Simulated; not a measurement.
Subject: the surface energy of the Tl(0001) slab, the mean of its two faces. Reaction: 8 Tl (hcp) → cell A.

Cell A: a slab of Tl (hcp, P6₃/mmc) cut along (0001), 8 atoms, hexagonal cell of 3.59 Å (11.2 Å²), symmetry P-3m1, 19.5 Å thick under 16 Å of vacuum, in-plane vectors held at the crystal's; planes from bottom to top: Tl × 8; all atoms within 0.5 Å of the crystal's sites, so no reconstruction; spin state with PBE: run without spin, k-point mesh 15×15×1.
```xyz
8
Lattice="3.5884 0.0000 0.0000 1.7942 3.1076 0.0000 0.0000 0.0000 35.5465" Properties=species:S:1:pos:R:3 pbc="T T T"
Tl     3.5884     2.0718     8.0053
Tl     0.0000     0.0000    10.8133
Tl     3.5884     2.0718    13.5524
Tl     0.0000     0.0000    16.3565
Tl     3.5884     2.0718    19.1900
Tl     0.0000     0.0000    21.9941
Tl     3.5884     2.0718    24.7332
Tl     0.0000     0.0000    27.5412
```

Reference: Tl (hcp, P6₃/mmc), 2 atoms in the cell, a perfect crystal on lattice vectors that match the other cells', k-point mesh 15×15×8 on the run's own vectors.

All numbers come from an electronic-structure code, plane waves with PAW, the program's default PAW set, cutoff 420 eV. The structures are at rest with PBE, within the held lattices. Neutral cells; Fermi-Dirac smearing of at most 0.10 eV in the solids, energies taken to zero width. A dispersion term (D3(BJ), or D4 for r2SCAN) was computed beside these levels and is taken off wherever the name lacks it. Static lattices, no vibrational contributions. Cells are local rest points, mostly with their start's symmetry. The runs are scalar-relativistic, without spin-orbit coupling. No correction for cell size.

Problem. Estimate the value that PBE returns for this input.

Solution. 0.26 J/m², for 8 Tl (hcp) → cell A.
